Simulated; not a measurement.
## SnS2: element substitutions

Base system: SnS2 in a hypothetical rutile structure (real SnS2 is layered; space group P4_2/mnm, No. 136; a = 6.070 Å, c = 3.788 Å).

Each row replaces one element on all its sites; cell and atoms are relaxed.

The values are results of PBEsol (plane waves to 420 eV, PAW, without spin-orbit coupling), not measurements.

Base values:

| Item | Value |
|---|---|
| C/a ratio | 0.624 |

Problem. The aim is a c/a ratio between 0.380 and 0.412. Which of these changes reaches it?
A) Sn → Ir
B) Sn → C
C) S → Se

Solution. B, Sn → C. It gives 0.399; Sn → Ir gives 0.696; S → Se gives 0.623. With carbon the structure does not stay rutile-like: each C ends with four S neighbours in one plane instead of six around it. The symmetry kept in the relaxation forbids a tetrahedron, and this CS2 is hypothetical (real CS2 consists of linear molecules). Changes not listed may reach it too

A substituted structure can be a hypothetical phase: it was relaxed in the symmetry of its start and not tested for stability. No spin polarisation for IrS2.

The program is an electronic-structure code.
